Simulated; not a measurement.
The reference is BaH2 (space group P-3m1, No. 164; a = 4.0888 Å, c = 3.5016 Å). Axes: x lies along a and z along c of the hexagonal cell.

Method: r2SCAN+rVV10 (PAW; 500 eV plane waves; scalar-relativistic without spin-orbit coupling). Under biaxial strain the out-of-plane cell length is relaxed; under a full strain tensor the cell is held fixed. The atoms are relaxed in both cases.

One change was made to it. Results:

```json
[
 {"quantity": "energy relative to the base (free energy F)", "base": "0 meV/atom", "after": "+0.8 meV/atom"},
 {"quantity": "band gap", "base": "1.15 eV", "after": "1.09 eV"},
 {"quantity": "electron mass (principal values)", "base": "0.30, 1.5, 1.5 mₑ", "after": "0.30, 1.4, 1.4 mₑ"},
 {"quantity": "space group", "base": "P-3m1 (No. 164)", "after": "P-1 (No. 2)"},
 {"quantity": "hole mass (principal values)", "base": "0.22, 0.22, 2.2 mₑ", "after": "0.21, 0.21, 2.1 mₑ"}
]
```

Task: What was done to the base?
A. biaxial strain −1.78 %, plane normal [001]
B. biaxial strain +4.56 %, plane normal [001]
C. biaxial strain +2.96 %, plane normal [001]
D. strain tensor (xx, yy, zz, yz, xz, xy) = (−0.86, −1.02, −0.05, +0.33, −0.26, −0.49) %

Result: D, strain tensor (xx, yy, zz, yz, xz, xy) = (−0.86, −1.02, −0.05, +0.33, −0.26, −0.49) %. For comparison, the band gap in the other runs: biaxial strain +2.96 %, plane normal [001] gives 1.39 eV; biaxial strain +4.56 %, plane normal [001] gives 1.49 eV; biaxial strain −1.78 %, plane normal [001] gives 0.98 eV.

Masses are band curvatures over ±0.01 Å⁻¹ around the edge. No phonons or larger cells were run, so dynamic stability is untested. The base is a generated model structure; BaH2 need not exist in this form.
